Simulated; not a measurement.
Substrate model: beta-cristobalite SiO2(100) with geminal silanols, 2x2 cell, lowest Si atoms H-capped and held; cell 10.3 x 10.3 Å; in-plane lattice constant set by hand; about 5 Å thick over the host's atoms, 20 atoms held. These are PBE-D3(BJ) (plane waves to 420 eV, PAW) values and carry that method's errors. k mesh 1 x 1 x 1. The slab states were run without spin polarisation. A thicker slab, a larger cell or a denser mesh can move such energies by a tenth of an eV or more. No zero-point or entropy terms are included. Each state was relaxed from one prepared geometry.

End state of this step: H2O attacks the fragment of TMB (twice exchanged) and alkane forms. Atoms near the product:

```
atom     x (Å)   y (Å)  z (Å)
------  ------  ------  -----
Si(1)    0.141   5.523  5.773
O(15)    0.492   6.852  4.903
O(36)    1.571  10.311  6.534
H(37)    1.506   9.623  7.216
O(40)    1.390   5.221  6.757
H(43)   -1.004   5.760  7.670
O(44)    4.157  11.028  6.855
H(45)    3.203  10.857  6.653
O(50)    3.699   5.758  6.502
B(a0)    2.715   4.828  6.787
C(a9)    2.207   8.148  8.830
H(a10)   2.430   7.394  9.593
H(a11)   1.194   8.533  9.011
H(a12)   2.276   7.673  7.844
O(c0)    2.922   3.528  7.151
H(c1)    2.935   8.964  8.907
H(c2)    3.837   3.208  7.188
```

### Question
What energy does it take to move CH4 into the gas, one a cell, with the surface relaxed behind it, and what are its closest contacts before it leaves?

### Answer
0.19 eV. Its closest contacts to the rest of the cell: H(a11)...H(37) 2.12 Å, H(a12)...H(37) 2.19 Å, C(a9)...H(37) 2.30 Å.

Here TMB is trimethylboron. The cristobalite slab is an idealised model of a hydroxylated silica surface, not a relaxed bulk phase.
